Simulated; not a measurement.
Here is the system:

```yaml
crystal:
  lattice:
    - [0.09507, 2.46816, 2.46816]
    - [2.46816, 0.09507, 2.46816]
    - [2.46816, 2.46816, 0.09507]
  atoms:
    - { symbol: B, position: [0.00114, 0.00114, 0.00114] }
    - { symbol: As, position: [0.24886, 0.24886, 0.24886] }
```

Computed with PBE with spin-orbit coupling, rigid bands (plane waves, PAW). Condition of this run: uniaxial stress along [111] of -16 GPa (compression positive) (the target of the relaxation). Geometry: cell and atoms relaxed with PBEsol, then loaded as said.

Question: Predict the hole conductivity mass (n e² τ/σ) at 300 K, with σ averaged over directions. Is it heavier along [111] or across it?

Answer: 0.33 mₑ from the averaged σ; the holes are heavier along [111] than across it.

Question: Predict the electron conductivity mass (n e² τ/σ) at 300 K, with σ averaged over directions. Is it heavier along [111] or across it?

Answer: 0.35 mₑ from the averaged σ; the electrons are lighter along [111] than across it.

Question: And the band gap?

Answer: 0.91 eV at this level; semilocal functionals usually fall short of the measured gap.

Rigid bands, one relaxation time for all states, no polarons. Geometry: cell and atoms relaxed with PBEsol.
